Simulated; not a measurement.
Consider AlP in the zinc blende structure (space group F-43m, No. 216; a = 5.508 Å). Axes: x, y, z lie along the cube axes.

All numbers come from PBE/PAW, scalar-relativistic without spin-orbit coupling.

Strains are applied to the cell and any free atomic positions relax; under biaxial strain the out-of-plane vector relaxes too.

One change was made to it. Results:

The shortest interatomic distance grows by 0.017 Å (2.385 Å → 2.402 Å); the pressure (mean of the normal stresses, compression positive) goes from zero to -1.68 GPa.

Problem. Name the change that was made.
A. uniaxial strain ε_zz = +0.81 %
B. biaxial strain +0.78 %, plane normal [111], relaxed out of plane
C. uniaxial strain ε_yy = +2.12 %
D. tensor shear ε_xz = −1.01 %

Solution. C, uniaxial strain ε_yy = +2.12 %. For comparison, the pressure in the other runs: biaxial strain +0.78 %, plane normal [111], relaxed out of plane gives -0.93 GPa; uniaxial strain ε_zz = +0.81 % gives -0.66 GPa; tensor shear ε_xz = −1.01 % gives 0.00 GPa.

Stability against distortions was not tested.
